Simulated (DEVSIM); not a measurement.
Device: illuminated In0.49Ga0.51P p-on-n cell, one wavelength, at 250 K.

Layer 1 from the left is In0.49Ga0.51P, thickness (μm) 0.0680, Na (cm⁻³) 2.2e18, τn (s) 2.1e-10, τp (s) 1.3e-9, absorption coefficient (cm⁻¹) 24000. Layer 2 from the left is In0.49Ga0.51P, thickness (μm) 1.10, Nd (cm⁻³) 1.2e17, τn (s) 1.1e-8, τp (s) 1.1e-8, absorption coefficient (cm⁻¹) 24000.

Left contact: ohmic, minority electron recombination velocity 1000 cm/s. Right contact: ohmic, minority hole recombination velocity 2000 cm/s. Voltage is applied to the left contact. Recombination: SRH at mid-gap, radiative, Auger. Light enters at the left, 2.9e16 photons cm⁻² s⁻¹, one pass, no reflection. Mobility is μmin + (μ − μmin)/(1 + (N/Nref)^α).

The device is made up for the run: typed textbook-type constants, with dimensions and the other settings drawn at random. Values at 300 K; Nc and Nv go as T^1.5, mobilities as T to minus their exponent, the gap by Varshni's rule with the affinity fixed.

In0.49Ga0.51P: gap (eV) 1.89, affinity (eV) 4, permittivity 11.8, Nc (cm⁻³) 9e17, Nv (cm⁻³) 1.3e19, μn (cm²/Vs) 1500, μp (cm²/Vs) 80, μn,min 400, μp,min 15, Nref,n 2e16, Nref,p 1.5e17, αn 0.7, αp 0.8, T exponent of μn 1.66, T exponent of μp 2, B (cm³/s) 1e-10, Cn (cm⁶/s) 3e-30, Cp (cm⁶/s) 3e-30, Varshni α (eV/K) 0.0005, Varshni β (K) 250.

Simulated with DEVSIM: 1D drift-diffusion, Boltzmann statistics, complete ionisation; no tunnelling, impact ionisation, image-force lowering or self-heating.

Q: What does the simulation give for the fill factor, the largest field in the device at zero bias, the share of generated pairs collected at short circuit?

A: fill factor 0.87; largest field in the device at zero bias 250000 V/cm; share of generated pairs collected at short circuit 0.913.
